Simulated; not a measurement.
Base system: VN in the rock salt structure (space group Fm-3m, No. 225; a = 4.117 Å).

The other end (x = 1) is TaN in the rock salt structure (space group Fm-3m, No. 225): 10.77 Å³/atom, gap zero; this end may not be an ambient phase.

Level of theory: PBE, without spin-orbit coupling, earlier PAW set.

Ta replaces a fraction x of V; each row is one arrangement (x, atoms in the cell, starting space group or random), fully relaxed.

One change was made to it. Results:

| quantity | base | after |
|---|---|---|
| mixing energy (to 0.01 eV only: unlike meshes or grids) | – | -0.03 eV/atom |
| deviation of the volume from the linear (Vegard-type) interpolation | – | +1.5 % |
| shortest interatomic distance | 2.058 Å | 2.125 Å |

Which of these changes matches the shifts?
(A) x(Ta) = 0.333, 6 atoms, P-3m1
(B) x(Ta) = 0.667, 6 atoms, Immm
(C) x(Ta) = 0.25, 8 atoms, I4/mmm

B, x(Ta) = 0.667, 6 atoms, Immm. For comparison, the deviation of the volume from the linear in the other runs: x(Ta) = 0.333, 6 atoms, P-3m1 gives +0.6 %; x(Ta) = 0.25, 8 atoms, I4/mmm gives +1.9 %.

The magnetic state is the one reached from the starting moments; the real material's order can differ, and small cells can't hold many antiferromagnetic ones. Each cell is one ordered arrangement of few atoms, which overstates ordering effects compared with a random alloy. Whether these cells are dynamically stable was not tested. Starting moments died away, wholly or in part, for the base, x(Ta) = 0.333, 6 atoms, P-3m1 and x(Ta) = 0.25, 8 atoms, I4/mmm; another magnetic solution may exist. Spin-polarised in the final run: Ta2VN3 and TaV3N4; the other runs are not. This is not the structure that TaN has at room temperature and ambient pressure.
